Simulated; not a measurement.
Input:

End structure of a Pt slab with (111) faces (3 atoms a cell, 3 planes), at the in-plane lattice given:

```
CELL_PARAMETERS angstrom
      2.77186     0.00000     0.00000
      1.38593     2.40050     0.00000
      0.00000     0.00000    26.50000
ATOMIC_POSITIONS crystal
  Pt 0.33333 0.33333 0.29882
  Pt 0.66667 0.66667 0.38729
  Pt 0.00000 0.00000 0.47576
```

Model: 3-atom slab, 12x12x1 mesh, Fermi-Dirac 0.1 eV, dipole correction, all atoms relaxed; held to the start's symmetry, so lower structures may exist; spin-polarised from one start with parallel moments (other orders not tried) (start moments in μB, atoms counted from 1: Pt1 0.5, Pt2 0.5, Pt3 0.5), no spin-orbit, no U. The starting moment vanished.

### Question
Predict the work function of the top face from PBE run with an electronic-structure code.

### Answer
5.80 eV
